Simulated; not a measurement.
Start from BiOF (space group P4/nmm, No. 129; a = 3.7367 Å, c = 6.1627 Å).

Calculations: Kohn–Sham DFT with the PBEsol functional, run with PAW and 420 eV plane waves, no SOC.

Before the change:

The gap character is direct at Z and the volume per atom comes out as 14.34 Å³.

Perturbation: a hydrostatic pressure of 5 GPa.

Q: Estimate the effect on the gap character and volume per atom.

A: The gap character is still direct at Z; the volume per atom drops by 0.61 Å³ (14.34 Å³ → 13.73 Å³).

With Bi present, leaving out spin-orbit coupling can change the band edges. Load acts through the strain it causes; cell and atoms are relaxed under it. Stability against distortions was not tested. No other phases were tried under pressure.
